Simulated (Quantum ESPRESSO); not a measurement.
**A self-consistent single point of YbSi (Cmcm, 4 atoms in the cell) with Quantum ESPRESSO**

Computed with PBEsol, SSSP 1.1.2 efficiency (PBE) pseudopotentials (plane waves; Quantum ESPRESSO).

Input as run:

```fortran
&control
   calculation = 'scf',
   prefix = 'pwscf',
   outdir = './work',
   pseudo_dir = './',
   verbosity = 'high',
   tprnfor = .true.,
   tstress = .true.,
/
&system
   ibrav = 0,
   nat = 4,
   ntyp = 2,
   ecutwfc = 50,
   ecutrho = 400,
   occupations = 'smearing',
   smearing = 'gaussian',
   degauss = 0.0073499,
   input_dft = 'pbesol',
/
&electrons
   conv_thr = 1e-10,
   mixing_beta = 0.7,
/
ATOMIC_SPECIES
Yb   173.0540  Yb.GGA-PBE-paw-v1.0.UPF
Si    28.0850  Si.pbe-n-rrkjus_psl.1.0.0.UPF
CELL_PARAMETERS angstrom
   2.27035500    -5.30911500     0.00000000
   2.27035500     5.30911500     0.00000000
   0.00000000     0.00000000     3.88198000
ATOMIC_POSITIONS crystal
Yb    0.13826000    0.86174000    0.75000000
Yb    0.86174000    0.13826000    0.25000000
Si    0.43065000    0.56935000    0.75000000
Si    0.56935000    0.43065000    0.25000000
K_POINTS automatic
6 6 7  0 0 0
```

Log, with long lists cut:

```
     Message from routine setup:
     using ibrav=0 with symmetry is DISCOURAGED, use correct ibrav instead
     G-vector sticks info
     --------------------
     sticks:   dense  smooth     PW     G-vecs:    dense   smooth      PW
     Sum        2737    1379    427                85279    30231    5229

     bravais-lattice index     =            0
     lattice parameter (alat)  =      10.9116  a.u.
     unit-cell volume          =     631.5326 (a.u.)^3
     number of atoms/cell      =            4
     number of atomic types    =            2
     number of electrons       =        56.00
     number of Kohn-Sham states=           34
     kinetic-energy cutoff     =      50.0000  Ry
     charge density cutoff     =     400.0000  Ry
     scf convergence threshold =      1.0E-10
     mixing beta               =       0.7000
     number of iterations used =            8  plain     mixing
     Exchange-correlation= PBESOL
                           (   1   4  10   8   0   0   0)

     crystal axes: (cart. coord. in units of alat)
               a(1) = (   0.393191  -0.919457   0.000000 )
               a(2) = (   0.393191   0.919457   0.000000 )
               a(3) = (   0.000000   0.000000   0.672299 )

     reciprocal axes: (cart. coord. in units 2 pi/alat)
               b(1) = (  1.271648 -0.543799  0.000000 )
               b(2) = (  1.271648  0.543799 -0.000000 )
               b(3) = ( -0.000000  0.000000  1.487433 )

     ./Yb.GGA-PBE-paw-v1.0.UPF
     Pseudo is Projector augmented-wave + core cor, Zval = 24.0
     Shape of augmentation charge: BESSEL
     Using radial grid of 1117 points,  8 beta functions with:
     Q(r) pseudized with 0 coefficients

     ./Si.pbe-n-rrkjus_psl.1.0.0.UPF
     Pseudo is Ultrasoft + core correction, Zval =  4.0
     Using radial grid of 1141 points,  6 beta functions with:
     Q(r) pseudized with 0 coefficients

   [... lines left out ...]
         2        Yb     tau(   2) = (   0.3931905  -0.6652088   0.1680748  )
         3        Si     tau(   3) = (   0.3931905   0.1275287   0.5042244  )
         4        Si     tau(   4) = (   0.3931905  -0.1275287   0.1680748  )

   Crystallographic axes

     site n.     atom                  positions (cryst. coord.)
         1        Yb     tau(   1) = (  0.1382600  0.8617400  0.7500000  )
         2        Yb     tau(   2) = (  0.8617400  0.1382600  0.2500000  )
         3        Si     tau(   3) = (  0.4306500  0.5693500  0.7500000  )
         4        Si     tau(   4) = (  0.5693500  0.4306500  0.2500000  )

     number of k points=    52  Gaussian smearing, width (Ry)=  0.0073
                       cart. coord. in units 2pi/alat
        k(    1) = (   0.0000000   0.0000000   0.0000000), wk =   0.0079365
        k(    2) = (   0.0000000   0.0000000   0.2124904), wk =   0.0158730
        k(    3) = (   0.0000000   0.0000000   0.4249809), wk =   0.0158730
   [... 49 lines left out ...]

     Dense  grid:    85279 G-vectors     FFT dimensions: (  72,  72,  48)

     Smooth grid:    30231 G-vectors     FFT dimensions: (  50,  50,  36)

     Initial potential from superposition of free atoms

     starting charge      55.9909, renormalised to      56.0000
     Self-consistent Calculation

     iteration #  1     ecut=    50.00 Ry     beta= 0.70
     Davidson diagonalization with overlap

---- Real-time Memory Report at c_bands before calling an iterative solver
           807 MiB given to the printing process from OS
           173 MiB allocation reported by mallinfo(arena+hblkhd)
------------------
     ethr =  1.00E-02,  avg # of iterations =  2.8

     total energy              =   -2026.98291929 Ry
     estimated scf accuracy    <       0.63096681 Ry

     iteration #  2     ecut=    50.00 Ry     beta= 0.70
     Davidson diagonalization with overlap

---- Real-time Memory Report at c_bands before calling an iterative solver
           938 MiB given to the printing process from OS
           222 MiB allocation reported by mallinfo(arena+hblkhd)
------------------
     c_bands:  4 eigenvalues not converged
     c_bands:  1 eigenvalues not converged
     c_bands:  1 eigenvalues not converged
     c_bands:  1 eigenvalues not converged
     c_bands:  1 eigenvalues not converged
   [... rest of iteration 2 and start of iteration 3 left out ...]
------------------
     ethr =  1.13E-03,  avg # of iterations =  5.8

     total energy              =   -2027.82289482 Ry
     estimated scf accuracy    <       0.38881578 Ry

   [... 25 blocks of this kind left out ...]

     iteration # 29     ecut=    50.00 Ry     beta= 0.70
     Davidson diagonalization with overlap

---- Real-time Memory Report at c_bands before calling an iterative solver
           946 MiB given to the printing process from OS
           229 MiB allocation reported by mallinfo(arena+hblkhd)
------------------
     ethr =  6.69E-12,  avg # of iterations =  2.2

     total energy              =   -2027.77889267 Ry
     estimated scf accuracy    <          1.3E-09 Ry

     iteration # 30     ecut=    50.00 Ry     beta= 0.70
     Davidson diagonalization with overlap

---- Real-time Memory Report at c_bands before calling an iterative solver
           946 MiB given to the printing process from OS
           229 MiB allocation reported by mallinfo(arena+hblkhd)
------------------
     ethr =  2.33E-12,  avg # of iterations =  2.0
     End of self-consistent calculation

          k = 0.0000 0.0000 0.0000 (  3775 PWs)   bands (ev):

   -40.1897 -40.1715 -12.5869 -12.4637 -12.4254 -12.4035 -12.3021 -12.2849
     1.1311   6.0777   8.6470   9.0638   9.6622  10.8150  11.0532  11.1440
    11.1573  11.1668  11.1860  11.1897  11.1953  11.1970  11.2063  11.2239
    11.2431  11.2548  11.2780  11.3419  12.1950  12.6049  14.3164  14.4021
    15.0616  15.3379

     occupation numbers
     1.0000   1.0000   1.0000   1.0000   1.0000   1.0000   1.0000   1.0000
     1.0000   1.0000   1.0000   1.0000   1.0000   1.0000   1.0000   1.0000
     1.0000   1.0000   1.0000   1.0000   1.0000   1.0000   1.0000   0.9999
     0.9998   0.9996   0.9987   0.9823   0.0000   0.0000   0.0000   0.0000
     0.0000   0.0000

          k = 0.0000 0.0000 0.2125 (  3755 PWs)   bands (ev):

   -40.1883 -40.1719 -12.5717 -12.4592 -12.4246 -12.4214 -12.3132 -12.3129
     1.3387   6.0930   8.4768   8.8496   9.1135  11.0053  11.0960  11.1078
    11.1637  11.1649  11.1836  11.1956  11.1967  11.2058  11.2153  11.2341
    11.2459  11.2523  11.2634  12.0526  12.0678  12.1955  13.8856  13.9219
    15.2054  15.5572

     occupation numbers
     1.0000   1.0000   1.0000   1.0000   1.0000   1.0000   1.0000   1.0000
     1.0000   1.0000   1.0000   1.0000   1.0000   1.0000   1.0000   1.0000
     1.0000   1.0000   1.0000   1.0000   1.0000   1.0000   1.0000   0.9999
     0.9997   0.9996   0.9993   0.0000   0.0000   0.0000   0.0000   0.0000
     0.0000   0.0000

   [... 50 blocks of this kind left out ...]

     the Fermi energy is    11.4907 ev

!    total energy              =   -2027.77889267 Ry
     estimated scf accuracy    <          3.2E-12 Ry
     smearing contrib. (-TS)   =      -0.00150445 Ry
     internal energy E=F+TS    =   -2027.77738822 Ry

     The total energy is F=E-TS. E is the sum of the following terms:
     one-electron contribution =    -814.60386009 Ry
     hartree contribution      =     365.73336710 Ry
     xc contribution           =     -87.76399529 Ry
     ewald contribution        =    -538.73826076 Ry
     one-center paw contrib.   =    -952.40463917 Ry
      -> PAW hartree energy AE =     898.90198215 Ry
      -> PAW hartree energy PS =    -772.77365938 Ry
      -> PAW xc energy AE      =   -1152.21361287 Ry
      -> PAW xc energy PS      =      73.68065092 Ry
      -> total E_H with PAW    =     491.86168987 Ry
      -> total E_XC with PAW   =   -1166.29695724 Ry

     convergence has been achieved in  30 iterations

     Forces acting on atoms (cartesian axes, Ry/au):

     atom    1 type  1   force =     0.00000000   -0.00096668    0.00000000
     atom    2 type  1   force =     0.00000000    0.00096668    0.00000000
     atom    3 type  2   force =     0.00000000    0.01517833    0.00000000
     atom    4 type  2   force =     0.00000000   -0.01517833    0.00000000

     Total force =     0.021509     Total SCF correction =     0.000005

          total   stress  (Ry/bohr**3)                   (kbar)     P=      -62.98
  -0.00055681   0.00000000   0.00000000          -81.91        0.00        0.00
  -0.00000000  -0.00034607   0.00000000           -0.00      -50.91        0.00
   0.00000000   0.00000000  -0.00038146            0.00        0.00      -56.12

   JOB DONE.
```

The run converged in 30 iterations.

The starting cell comes from a database of computed structures (which also holds hypothetical and non-ambient phases and stackings), without a prior relaxation at this level. Spin-orbit coupling is off. Spin polarisation is off, so no local 4f moment can form on Yb. The flat bands just below the Fermi level are Yb 4f states, which a semilocal functional without a Hubbard U describes poorly, so this run doesn't settle the valence of Yb or its magnetism, and the energy and pressure hold for this nonmagnetic state only. With a pressure of about -6 GPa the cell is away from its equilibrium volume at this level.

Cost on one core of a shared machine: roughly 9 min.
